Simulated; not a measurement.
GaAs under load (space group Imm2): band-edge transport data

Consider the following.

```
CELL_PARAMETERS angstrom
      0.01316     2.84196     2.81798
      2.84196     0.01316     2.81798
      2.85512     2.85512     0.00000
ATOMIC_POSITIONS crystal
  Ga 0.00064 0.00064 0.99936
  As 0.24936 0.24936 0.25064
```

Level of theory: PBEsol with spin-orbit coupling, rigid bands (plane waves, PAW). Condition of this run: uniaxial stress along [110] of -1 GPa (compression positive) (the target of the relaxation). Geometry: cell and atoms relaxed with PBEsol, then loaded as said.

```
Property                                                               Result
--------------------------------------------  -------------------------------
band gap                                                              0.25 eV
hole conductivity mass (300 K, dilute)        0.38 (x), 0.38 (y), 0.37 (z) mₑ
effective density of states N_v (300 K)                           5.7e18 cm⁻³
density-of-states mass, holes                                         0.37 mₑ
Seebeck coefficient, p-type 1e19 cm⁻³, 300 K                         231 μV/K
```

x, y and z are the cubic axes. The load along [110] couples x and y, so the hole mass is heavier along [110] and lighter along [1-10] than the x and y values, which don't show this anisotropy.

Rigid bands; masses and Seebeck coefficients take one relaxation time τ for all states and one kind of carrier; polarons and phonon drag are left out.
